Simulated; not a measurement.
(ZnSe)3/(CdS)9 zinc blende (001) superlattice on ZnSe (CdS held in this type, which need not be the stable form), space group Pmm2.

```yaml
crystal:
  lattice:
    - [4.05397, 0.00000, 0.00000]
    - [0.00000, 4.05397, 0.00000]
    - [0.00000, 0.00000, 36.44493]
  atoms:
    - { symbol: Zn, position: [0.00000, 0.00000, 0.99724] }
    - { symbol: Se, position: [0.50000, 0.00000, 0.03646] }
    - { symbol: Zn, position: [0.50000, 0.50000, 0.07570] }
    - { symbol: Se, position: [0.00000, 0.50000, 0.11499] }
    - { symbol: Zn, position: [0.00000, 0.00000, 0.15436] }
    - { symbol: Se, position: [0.50000, 0.00000, 0.19334] }
    - { symbol: Cd, position: [0.50000, 0.50000, 0.24015] }
    - { symbol: S, position: [0.00000, 0.50000, 0.28266] }
    - { symbol: Cd, position: [0.00000, 0.00000, 0.32519] }
    - { symbol: S, position: [0.50000, 0.00000, 0.36763] }
    - { symbol: Cd, position: [0.50000, 0.50000, 0.41012] }
    - { symbol: S, position: [0.00000, 0.50000, 0.45257] }
    - { symbol: Cd, position: [0.00000, 0.00000, 0.49505] }
    - { symbol: S, position: [0.50000, 0.00000, 0.53750] }
    - { symbol: Cd, position: [0.50000, 0.50000, 0.57998] }
    - { symbol: S, position: [0.00000, 0.50000, 0.62243] }
    - { symbol: Cd, position: [0.00000, 0.00000, 0.66491] }
    - { symbol: S, position: [0.50000, 0.00000, 0.70736] }
    - { symbol: Cd, position: [0.50000, 0.50000, 0.74983] }
    - { symbol: S, position: [0.00000, 0.50000, 0.79227] }
    - { symbol: Cd, position: [0.00000, 0.00000, 0.83474] }
    - { symbol: S, position: [0.50000, 0.00000, 0.87719] }
    - { symbol: Cd, position: [0.50000, 0.50000, 0.91965] }
    - { symbol: S, position: [0.00000, 0.50000, 0.96235] }
```

Method: PBE (plane waves to 420 eV, PAW). No spin–orbit coupling; PBE gaps are too small against experiment. Its k-point mesh 6×6×1, Fermi–Dirac width 0.01 eV.

Task: List the levels next to the gap at Γ of this cell's own (folded) zone, from the top of the valence band (the table ends after a fixed count of bands, which can cut a degenerate set).

Result: 
| band | E − E_v (eV) |
|---|---|
| v4 | -0.356 |
| v3 | -0.351 |
| v2 | -0.099 |
| v1 | 0.000 |
| c1 | 0.789 |
| c2 | 1.406 |
| c3 | 1.486 |
| c4 | 2.427 |
